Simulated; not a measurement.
Response to strain in PbO

The reference is PbO (space group P4/nmm, No. 129; layered, stacked along the Cartesian z axis).

```xyz
4
Lattice="4.0342 0.0000 0.0000 0.0000 4.0342 0.0000 0.0000 0.0000 4.9937" Properties=species:S:1:pos:R:3 pbc="T T T"
Pb     2.0171     0.0000     3.8065
Pb     0.0000     2.0171     1.1872
O      2.0171     2.0171     0.0000
O      0.0000     0.0000     0.0000
```

Cartesian axes are those of the cell as printed.

Strains are applied to the cell and any free atomic positions relax.

Calculations: PBE-D3(BJ), no spin-orbit coupling.

Notes on the quantities. energy relative to the base: free energy F.

```json
[
 {"uniaxial strain ε_xx (%)": "0", "energy relative to the base (meV/atom)": "0.0"},
 {"uniaxial strain ε_xx (%)": "0.6", "energy relative to the base (meV/atom)": "0.1"},
 {"uniaxial strain ε_xx (%)": "1.2", "energy relative to the base (meV/atom)": "0.6"},
 {"uniaxial strain ε_xx (%)": "1.8", "energy relative to the base (meV/atom)": "?"},
 {"uniaxial strain ε_xx (%)": "2.4", "energy relative to the base (meV/atom)": "2.2"},
 {"uniaxial strain ε_xx (%)": "3", "energy relative to the base (meV/atom)": "3.5"}
]
```

Task: Fit ΔE = Aε² + Bε³ (ε in %) to the rows shown and predict the withheld row.

Result: Least squares on the printed values gives A = 0.381 and B = 0.0021 meV/atom (largest residual 0.0 meV/atom); this predicts 1.2 meV/atom, and the run gives 1.3 meV/atom, in agreement.

Stability against distortions was not tested. The program warned that a D3 coordination switch lies within reach, so dispersion energies are less smooth here.
